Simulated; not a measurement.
This concerns the surface energy of the 28-atom C slab, the mean of its two faces. The slab is a twisted graphene bilayer, so the value also holds the cost of leaving graphite's stacking and isn't that of a plain cleaved surface. Reaction: 28 C (graphite) → cell A.

Cell A: a slab of composition C28 built on C (graphite, P6₃/mmc) (0001), two graphene layers turned against each other about the surface normal, with 15 atoms on that crystal's sites, 28 atoms, hexagonal cell of 6.52 Å (36.8 Å²), symmetry P321 within 0.02 Å, 3.5 Å thick under 15 Å of vacuum, in-plane vectors held at the crystal's; planes from bottom to top: C14 × 2, in two parts with no bond between them, 3.5 Å apart at the widest; spin state with PBE: run without spin, k-point mesh 5×5×1.
```
CELL_PARAMETERS angstrom
      6.52175     0.00000     0.00000
      3.26088     5.64800     0.00000
      0.00000     0.00000    18.90306
ATOMIC_POSITIONS crystal
  C  0.14283 0.57142 0.40768
  C  0.38095 0.52379 0.40768
  C  0.42857 0.71428 0.40766
  C  0.66667 0.66667 0.40773
  C  0.71428 0.85715 0.40766
  C  0.95236 0.80955 0.40760
  C  0.00000 0.00000 0.40753
  C  0.23809 0.95236 0.40760
  C  0.28575 0.14283 0.40768
  C  0.52379 0.09526 0.40768
  C  0.57142 0.28575 0.40768
  C  0.80955 0.23809 0.40760
  C  0.85715 0.42857 0.40766
  C  0.09526 0.38095 0.40768
  C  0.00000 0.00000 0.59247
  C  0.19045 0.04764 0.59240
  C  0.14285 0.28572 0.59234
  C  0.33333 0.33333 0.59227
  C  0.28572 0.57143 0.59234
  C  0.47621 0.61905 0.59232
  C  0.42858 0.85717 0.59232
  C  0.61905 0.90474 0.59232
  C  0.57143 0.14285 0.59234
  C  0.76191 0.19045 0.59240
  C  0.71425 0.42858 0.59232
  C  0.90474 0.47621 0.59232
  C  0.85717 0.71425 0.59232
  C  0.04764 0.76191 0.59240
```

Reference: C (graphite, P6₃/mmc), 28 atoms in the cell, the relaxed perfect crystal repeated, atoms not moved again, k-point mesh 5×5×4 on the run's own vectors.

Plane-wave PAW calculations with the program, its default PAW set, cutoff 420 eV, 500 eV for r2SCAN. The structures are at rest with PBE+D3(BJ), within the held lattices; other levels are single points on them. Neutral cells; Fermi-Dirac smearing of at most 0.05 eV in the solids, energies taken to zero width. The lattices are those relaxed with PBE+D3(BJ) or held as stated, so at other levels the solids can be strained, which adds to the spread. Larger cells are relaxed from a start prepared with the learned potential CHGNet till forces fall under 0.03 eV/Å, which some starts already meet. A dispersion term (D3(BJ), or D4 for r2SCAN) was computed beside these levels and is taken off wherever the name lacks it. Nuclei at rest; no vibrational terms. Cells are local rest points, mostly with their start's symmetry. Values are for these cell sizes. Cell A has symmetry P321 within 0.02 Å and got no random move, so less symmetric positions, which may lie lower, weren't tried.

Problem. Give the value at the level r2SCAN+D4.

Solution. 0.18 J/m², for 28 C (graphite) → cell A.

Problem. How does the value move with the functional?

Solution. 
| Functional | value (J/m²) | less r2SCAN+D4 |
|---|---|---|
| PBE | -0.05 | -0.23 |
| PBE+D3(BJ) | 0.19 | 0.01 |
| r2SCAN | 0.05 | -0.13 |

The levels shown span 0.24 J/m², from PBE (-0.05) to PBE+D3(BJ) (0.19).
